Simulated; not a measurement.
## SiO₂ (P4₁2₁2, No. 92): bulk modulus B0 by level of theory

No measured value is used here.

| level (code) | value (GPa) | cell (Å³/atom) |
|---|---|---|
| LDA | 11.2 | 13.98 |
| PBE | 15.7 | 15.29 |
| PBEsol | 13.1 | 14.78 |
| PBE-D3(BJ) | 17.4 | 13.87 |
| r²SCAN | 14.6 | 14.31 |
| r²SCAN+rVV10 | 17.2 | 13.47 |

Each level is taken at its own relaxed cell. Cutoffs differ between the levels. The program's density-functional and Hartree–Fock values are scalar-relativistic unless marked +SOC, with PAW data made under PBE.

The program is a first-principles code.
